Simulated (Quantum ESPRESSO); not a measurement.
Quantum ESPRESSO run on the (001) slab of SrTe (cut from a parent of space group no. 225; 4 atoms in the cell): self-consistent single point.

Method of the run: PBE, GBRV 1.5 ultrasoft (PBE) pseudopotentials (plane waves; Quantum ESPRESSO).

The change in words: vacuum of 5 angstrom (first run: 14 Å). Reference geometry:
```
CELL_PARAMETERS angstrom
      4.72346     0.00000     0.00000
      0.00000     4.72346     0.00000
      0.00000     0.00000    17.33999
ATOMIC_POSITIONS crystal
  Sr 0.00000 0.00000 0.59631
  Sr 0.50000 0.50000 0.40369
  Te 0.50000 0.50000 0.59631
  Te 0.00000 0.00000 0.40369
```

Reference input (self-consistent single point, DFT, PBE, plane waves, GBRV 1.5 ultrasoft (PBE) pseudopotentials): ecutwfc = 40 Ry; ecutrho = 200 Ry; occupations = smearing; smearing = fd; degauss = 0.0036749 Ry; mixing_mode = local-TF; potentials = {Sr: sr_pbe_v1.uspp.F.UPF, Te: te_pbe_v1.uspp.F.UPF}; K_POINTS = automatic 3 3 1 0 0 0; conv_thr = 1e-09 Ry; mixing_beta = 0.2. This run's input differs from it in these lines:

```diff
@@ -11,3 +11,3 @@
  A = 4.7234590000
- C = 17.3399890000
+ C = 8.3399940000
  nat = 4
@@ -29,6 +29,6 @@
 ATOMIC_POSITIONS {crystal}
-Sr    0.0000000000    0.0000000000    0.5963090000
-Sr   -0.5000000000    0.5000000000    0.4036910000
-Te   -0.5000000000    0.5000000000    0.5963090000
-Te    0.0000000000    0.0000000000    0.4036910000
+Sr    0.0000000000    0.0000000000    0.7002400000
+Sr    0.5000000000    0.5000000000    0.2997600000
+Te    0.5000000000    0.5000000000    0.7002400000
+Te    0.0000000000    0.0000000000    0.2997600000
 K_POINTS {automatic}
```

Output, abridged:

```
     Self-consistent Calculation

     iteration #  1     ecut=    40.00 Ry     beta= 0.20

---- Real-time Memory Report at c_bands before calling an iterative solver
           237 MiB given to the printing process from OS
            51 MiB allocation reported by mallinfo(arena+hblkhd)
------------------

     Threshold (ethr) on eigenvalues was too large:
     Diagonalizing with lowered threshold

---- Real-time Memory Report at c_bands before calling an iterative solver
           250 MiB given to the printing process from OS
            64 MiB allocation reported by mallinfo(arena+hblkhd)
------------------

   [... lines left out ...]
           271 MiB given to the printing process from OS
            84 MiB allocation reported by mallinfo(arena+hblkhd)
------------------

     negative rho (up, down):  1.359E-01 0.000E+00

     total energy              =    -193.73354782 Ry
     estimated scf accuracy    <          1.9E-09 Ry

     iteration # 16     ecut=    40.00 Ry     beta= 0.20

---- Real-time Memory Report at c_bands before calling an iterative solver
           271 MiB given to the printing process from OS
            84 MiB allocation reported by mallinfo(arena+hblkhd)
------------------

     negative rho (up, down):  1.359E-01 0.000E+00
     End of self-consistent calculation

     the Fermi energy is     4.5625 ev

!    total energy              =    -193.73354783 Ry
     estimated scf accuracy    <          3.5E-10 Ry
     smearing contrib. (-TS)   =      -0.00000000 Ry
     internal energy E=F+TS    =    -193.73354783 Ry

     convergence has been achieved in  16 iterations

     negative rho (up, down):  1.359E-01 0.000E+00

     Forces acting on atoms (cartesian axes, Ry/au):

     atom    1 type  1   force =     0.00000000    0.00000000   -0.00957241
     atom    2 type  1   force =     0.00000000    0.00000000    0.00957241
     atom    3 type  2   force =     0.00000000    0.00000000    0.01022621
     atom    4 type  2   force =     0.00000000    0.00000000   -0.01022621

     Total force =     0.019809     Total SCF correction =     0.000073

     negative rho (up, down):  1.359E-01 0.000E+00
          total   stress  (Ry/bohr**3)                   (kbar)     P=       -3.92
  -0.00005559   0.00000000   0.00000000           -8.18        0.00        0.00
   0.00000000  -0.00005559   0.00000000            0.00       -8.18        0.00
   0.00000000   0.00000000   0.00003127            0.00        0.00        4.60

   JOB DONE.
```

The run converged in 16 iterations. Against the reference run the free energy rises by 19.9 meV/atom, the largest force goes from 0.327 to 0.263 eV/Å and the gap on the mesh goes from 2.044 to 1.961 eV. Both runs have a single k-point along the slab normal. Across 5 Å the periodic images can couple, and the bands then disperse along that axis, which one k-point doesn't sample. The changes therefore mix the coupling of the images with a k-mesh error, and the sign of the energy change doesn't show whether the slabs repel each other.

The starting cell has typed, rounded lattice constants, without a prior relaxation at this level. The slab is cut from that crystal, and its faces are unrelaxed. Its lattice was rescaled by up to half a per cent. Spin-orbit coupling is off. Spin polarisation is off, though cut faces can carry moments; a gap of a slab can lie between surface states.

Cost on one core of a shared machine: roughly 40 s.
